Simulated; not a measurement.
Structures of equal composition on the (111)A surface of zinc-blende GaAs (Ga plane on top): 2x2 O adatom at H3; 2x2 O adatom at T4. The slabs share one bottom face, and each structure is named by its start. These are constructed structures in small cells; real faces may alloy, dewet or reconstruct in larger ones, and not all known structures of the face are among them. Slabs of about 14 Å, Fermi-Dirac smearing of 0.025 eV. Bottom of the slabs: H caps. Relaxed from the named starts with such symmetry as they have, on meshes of like density; energies extrapolated to zero smearing; spin only where a row says so; no spin-orbit coupling, no U. Brackets mark spin-polarised runs, whose order is one that fits the cell. Where a second, spin-polarised start was run, the lower counts.

Method: PBE (plane waves to 420 eV, PAW).

Q: Order them by energy per 1x1 cell (lowest first) at the level PBE.

A: 2x2 O adatom at T4 (0.000 eV (2 Ga–O bonds formed; 1 As–O bonds broke) [spin start, no net moment], no gap on the mesh), 2x2 O adatom at H3 (0.122 eV [spin, 0.7 μB a cell], no gap on the mesh)
